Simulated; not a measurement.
# A computed series for C: response to strain

The parent structure is C in the diamond structure (space group Fd-3m, No. 227; a = 3.5716 Å). Axes: x, y, z lie along the cube axes.

Strains are applied to the cell and any free atomic positions relax.

Method: Kohn–Sham DFT with the PBE functional, run with PAW and 420 eV plane waves, no spin-orbit coupling.

Notes on the quantities. pressure: mean of the normal stresses, compression positive.

| variant | pressure | electron mass | band gap |
|---|---|---|---|
| base | 0.00 GPa | 1.7 mₑ along k, 0.29 mₑ across (off the special points) | 4.13 eV |
| uniaxial strain ε_zz = −3.00 % | 13.97 GPa | 1.5 mₑ along k, 0.29 mₑ across (off the special points) | 3.40 eV |
| uniaxial strain ε_zz = −2.50 % | 11.50 GPa | 1.5 mₑ along k, 0.29 mₑ across (off the special points) | 3.53 eV |
| uniaxial strain ε_zz = −2.00 % | 9.09 GPa | 1.5 mₑ along k, 0.29 mₑ across (off the special points) | 3.65 eV |
| uniaxial strain ε_zz = −1.50 % | 6.74 GPa | 1.5 mₑ along k, 0.29 mₑ across (off the special points) | 3.77 eV |
| uniaxial strain ε_zz = −1.00 % | 4.44 GPa | 1.7 mₑ along k, 0.29 mₑ across (off the special points) | 3.89 eV |
| uniaxial strain ε_zz = +0.50 % | [?] | 1.6 mₑ along k, 0.29 mₑ across (off the special points) | [?] |
| uniaxial strain ε_zz = +1.50 % | -6.26 GPa | 1.5 mₑ along k, 0.29 mₑ across (off the special points) | 3.91 eV |
| uniaxial strain ε_zz = +2.00 % | -8.25 GPa | 1.5 mₑ along k, 0.29 mₑ across (off the special points) | 3.84 eV |
| uniaxial strain ε_zz = +3.00 % | -12.08 GPa | 1.6 mₑ along k, 0.29 mₑ across (off the special points) | 3.70 eV |

Problem. Complete the table.

Solution. 
- uniaxial strain ε_zz = +0.50 %, pressure: -2.14 GPa
- uniaxial strain ε_zz = +0.50 %, band gap: 4.06 eV

Masses are band curvatures over ±0.01 Å⁻¹ around the edge. Along k means along the line from Γ to the band edge. The edge is located on a discrete set of k-points, so the jumps between 1.5 and 1.7 mₑ along k are within the scatter of that sampling and show no trend with strain. Whether these cells are dynamically stable was not tested. Labels are those of the standard path for the cell's own space group.
